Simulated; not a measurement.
# BeNi in the CsCl type structure (space group Pm-3m, No. 221; non-magnetic; a cell from a computed database, its experimental status unchecked)

```
BeNi
1.0
    2.58322     0.00000     0.00000
    0.00000     2.58322     0.00000
    0.00000     0.00000     2.58322
Be Ni
1 1
Cartesian
  0.00000   0.00000   0.00000
  1.29161   1.29161   1.29161
```

Method: PBEsol, PAW, cutoff 420 eV, spin-orbit coupling left out. Γ-centred 18×18×18 mesh, Fermi–Dirac width 0.05 eV.

| Property | Value |
|---|---|
| Volume per atom | 8.62 Å³ |
| Density | 6.52 g/cm³ |
| Band gap | zero |
| Total energy | -2948.151 eV/atom (σ→0; compares only within this code and set-up) |

Stability against distortions was not tested. Starting moments died away, wholly or in part, for the base; another magnetic solution may exist. The final runs are not spin-polarised.
